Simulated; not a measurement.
## Response to strain in CaSe

Take CaSe in the rock salt structure (space group Fm-3m, No. 225) as the base.

```yaml
crystal:
  lattice:
    - [0.00000, 2.97897, 2.97897]
    - [2.97897, 0.00000, 2.97897]
    - [2.97897, 2.97897, 0.00000]
  atoms:
    - { symbol: Ca, position: [0.00000, 0.00000, 0.00000] }
    - { symbol: Se, position: [0.50000, 0.50000, 0.50000] }
```

Strains are applied to the cell and any free atomic positions relax.

Method: DFT with PBE, PAW potentials and a 420 eV plane-wave cutoff, no spin-orbit coupling.

Notes on the quantities. energy relative to the base: free energy F.

| isotropic strain (%) | energy relative to the base (meV/atom) |
|---|---|
| -3 | 35.2 |
| -2.5 | 24.1 |
| -1 | 3.7 |
| -0.5 | 0.9 |
| 0 | 0.0 |
| 0.5 | ? |
| 1 | 3.4 |
| 2.5 | 20.5 |
| 3 | 29.1 |

**Question.** Fit ΔE = Aε² + Bε³ (ε in %) to the rows shown and predict the withheld row.

**Answer.** Least squares on the printed values gives A = 3.57 and B = -0.11 meV/atom (largest residual 0.1 meV/atom); this predicts 0.9 meV/atom, and the run gives 0.9 meV/atom, in agreement.

Whether these cells are dynamically stable was not tested.
